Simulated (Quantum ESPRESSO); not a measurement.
## Input and output of a self-consistent single point for MgZn3S4 (P-43m, 8 atoms in the cell) (Quantum ESPRESSO)

Method of the run: PBEsol, PseudoDojo standard norm-conserving (PBESOL) pseudopotentials (plane waves; Quantum ESPRESSO).

This input was run:

```fortran
&control
  calculation = 'scf',
  prefix = 'scf',
  outdir = './tmp/',
  pseudo_dir = './',
  tprnfor = .true.,
  tstress = .true.,
/
&system
  ibrav = 0,
  nat = 8,
  ntyp = 3,
  ecutwfc = 85,
  occupations = 'fixed',
  nbnd = 55,
/
&electrons
  conv_thr = 1.0d-10,
/
ATOMIC_SPECIES
Mg    24.3050  Mg.upf
Zn    65.3800  Zn.upf
S     32.0600  S.upf
ATOMIC_POSITIONS crystal
Mg    0.50000000    0.50000000    0.50000000
Zn    0.00000000    0.00000000    0.50000000
Zn    0.50000000    0.00000000    0.00000000
Zn    0.00000000    0.50000000    0.00000000
S     0.75633000    0.75633000    0.24367000
S     0.75633000    0.24367000    0.75633000
S     0.24367000    0.24367000    0.24367000
S     0.24367000    0.75633000    0.75633000
K_POINTS automatic
3 3 3  0 0 0
CELL_PARAMETERS bohr
  10.29158454     0.00000000     0.00000000
   0.00000000    10.29158454     0.00000000
   0.00000000     0.00000000    10.29158454
```

Output, abridged:

```
     Message from routine setup:
     using ibrav=0 with symmetry is DISCOURAGED, use correct ibrav instead
     G-vector sticks info
     --------------------
     sticks:   dense  smooth     PW     G-vecs:    dense   smooth      PW
     Sum        2869    2869    777               115361   115361   16135

     bravais-lattice index     =            0
     lattice parameter (alat)  =      10.2916  a.u.
     unit-cell volume          =    1090.0508 (a.u.)^3
     number of atoms/cell      =            8
     number of atomic types    =            3
     number of electrons       =        94.00
     number of Kohn-Sham states=           55
     kinetic-energy cutoff     =      85.0000  Ry
     charge density cutoff     =     340.0000  Ry
     scf convergence threshold =      1.0E-10
     mixing beta               =       0.7000
     number of iterations used =            8  plain     mixing
     Exchange-correlation= PBESOL
                           (   1   4  10   8   0   0   0)

     crystal axes: (cart. coord. in units of alat)
               a(1) = (   1.000000   0.000000   0.000000 )
               a(2) = (   0.000000   1.000000   0.000000 )
               a(3) = (   0.000000   0.000000   1.000000 )

     reciprocal axes: (cart. coord. in units 2 pi/alat)
               b(1) = (  1.000000  0.000000  0.000000 )
               b(2) = (  0.000000  1.000000  0.000000 )
               b(3) = (  0.000000  0.000000  1.000000 )

     ./Mg.upf
     Pseudo is Norm-conserving, Zval = 10.0
     Using radial grid of 1510 points,  4 beta functions with:

     ./Zn.upf
     Pseudo is Norm-conserving + core correction, Zval = 20.0
     Using radial grid of 1312 points,  6 beta functions with:

     ./S.upf
     Pseudo is Norm-conserving + core correction, Zval =  6.0
     Using radial grid of 1146 points,  6 beta functions with:

     atomic species   valence    mass     pseudopotential
     Mg               10.00    24.30500     Mg( 1.00)
     Zn               20.00    65.38000     Zn( 1.00)
     S                 6.00    32.06000     S ( 1.00)

     24 Sym. Ops. (no inversion) found

   Cartesian axes

     site n.     atom                  positions (alat units)
         1        Mg     tau(   1) = (   0.5000000   0.5000000   0.5000000  )
         2        Zn     tau(   2) = (   0.0000000   0.0000000   0.5000000  )
         3        Zn     tau(   3) = (   0.5000000   0.0000000   0.0000000  )
         4        Zn     tau(   4) = (   0.0000000   0.5000000   0.0000000  )
         5        S      tau(   5) = (   0.7563300   0.7563300   0.2436700  )
         6        S      tau(   6) = (   0.7563300   0.2436700   0.7563300  )
         7        S      tau(   7) = (   0.2436700   0.2436700   0.2436700  )
         8        S      tau(   8) = (   0.2436700   0.7563300   0.7563300  )

     number of k points=     4
                       cart. coord. in units 2pi/alat
        k(    1) = (   0.0000000   0.0000000   0.0000000), wk =   0.0740741
        k(    2) = (   0.0000000   0.0000000   0.3333333), wk =   0.4444444
        k(    3) = (   0.0000000   0.3333333   0.3333333), wk =   0.8888889
        k(    4) = (   0.3333333   0.3333333   0.3333333), wk =   0.5925926

     Dense  grid:   115361 G-vectors     FFT dimensions: (  64,  64,  64)

     Initial potential from superposition of free atoms

     starting charge      93.9987, renormalised to      94.0000

     Self-consistent Calculation

     iteration #  1     ecut=    85.00 Ry     beta= 0.70
     Davidson diagonalization with overlap
     ethr =  1.00E-02,  avg # of iterations =  6.0

     Threshold (ethr) on eigenvalues was too large:
     Diagonalizing with lowered threshold

     Davidson diagonalization with overlap
     ethr =  4.43E-04,  avg # of iterations =  3.0

     total energy              =   -1460.65019796 Ry
     estimated scf accuracy    <       0.40821683 Ry

     iteration #  2     ecut=    85.00 Ry     beta= 0.70
     Davidson diagonalization with overlap
     ethr =  4.34E-04,  avg # of iterations =  3.5

     total energy              =   -1460.76372012 Ry
     estimated scf accuracy    <       0.19256980 Ry

     iteration #  3     ecut=    85.00 Ry     beta= 0.70
     Davidson diagonalization with overlap
     ethr =  2.05E-04,  avg # of iterations =  2.0

     total energy              =   -1460.80490082 Ry
     estimated scf accuracy    <       0.00332718 Ry

   [... 6 blocks of this kind left out ...]

     iteration # 10     ecut=    85.00 Ry     beta= 0.70
     Davidson diagonalization with overlap
     ethr =  1.32E-12,  avg # of iterations =  3.0

     total energy              =   -1460.80572138 Ry
     estimated scf accuracy    <          1.7E-10 Ry

     iteration # 11     ecut=    85.00 Ry     beta= 0.70
     Davidson diagonalization with overlap
     ethr =  1.77E-13,  avg # of iterations =  2.0

     End of self-consistent calculation

          k = 0.0000 0.0000 0.0000 ( 14411 PWs)   bands (ev):

  -118.1606-118.1606-118.1606 -72.4845 -72.4845 -72.4845 -72.4845 -72.4845
   -72.4845 -72.4733 -72.4733 -72.4733 -67.7431 -34.7147 -34.7147 -34.7147
    -6.5032  -5.2900  -5.2900  -5.2900   0.1544   0.1620   0.1620   0.1620
     0.2127   0.2127   0.3956   0.3956   0.3956   0.5984   0.5984   0.6296
     0.6967   0.6967   0.6967   1.6514   1.6514   2.7667   4.2299   4.2299
     4.2299   4.2881   4.2881   4.2881   6.2470   6.2470   6.2470   8.5113
     9.5675   9.5675   9.5675  10.2531  10.2531  11.3622  12.9511

          k = 0.0000 0.0000 0.3333 ( 14414 PWs)   bands (ev):

  -118.1606-118.1606-118.1606 -72.4845 -72.4845 -72.4845 -72.4845 -72.4845
   -72.4845 -72.4733 -72.4733 -72.4733 -67.7431 -34.7147 -34.7147 -34.7147
    -6.2444  -5.6317  -5.2847  -5.2847   0.1214   0.1547   0.1932   0.1932
     0.2825   0.2841   0.3225   0.3225   0.4504   0.5337   0.5575   0.5849
     0.6027   0.7761   0.7761   1.7227   2.2353   3.1597   3.7410   3.8613
     3.8613   3.8823   4.6786   4.6786   4.8468   5.6895   5.6895  10.1099
    10.2128  10.8723  10.9621  10.9621  11.6343  11.7504  12.5792

   [... 2 blocks of this kind left out ...]

     highest occupied, lowest unoccupied level (ev):     6.2470    8.5113

!    total energy              =   -1460.80572138 Ry
     estimated scf accuracy    <          7.3E-12 Ry

     The total energy is the sum of the following terms:
     one-electron contribution =   -1220.77229513 Ry
     hartree contribution      =     624.02816611 Ry
     xc contribution           =    -174.45519906 Ry
     ewald contribution        =    -689.60639330 Ry

     convergence has been achieved in  11 iterations

     Forces acting on atoms (cartesian axes, Ry/au):

     atom    1 type  1   force =     0.00000000    0.00000000    0.00000000
     atom    2 type  2   force =     0.00000000    0.00000000    0.00000000
     atom    3 type  2   force =     0.00000000    0.00000000    0.00000000
     atom    4 type  2   force =     0.00000000    0.00000000    0.00000000
     atom    5 type  3   force =     0.00219868    0.00219868   -0.00219868
     atom    6 type  3   force =     0.00219868   -0.00219868    0.00219868
     atom    7 type  3   force =    -0.00219868   -0.00219868   -0.00219868
     atom    8 type  3   force =    -0.00219868    0.00219868    0.00219868

     Total force =     0.007616     Total SCF correction =     0.000007

          total   stress  (Ry/bohr**3)                   (kbar)     P=       -6.58
  -0.00004472   0.00000000   0.00000000           -6.58        0.00        0.00
   0.00000000  -0.00004472   0.00000000            0.00       -6.58        0.00
   0.00000000   0.00000000  -0.00004472            0.00        0.00       -6.58

   JOB DONE.
```

The run converged in 11 iterations.

The starting cell comes from a database of computed structures (which also holds hypothetical and non-ambient phases and stackings), without a prior relaxation at this level. Its lattice was rescaled by a random factor within 2.5 % of one.

Cost on one core of a shared machine: roughly 70 s.
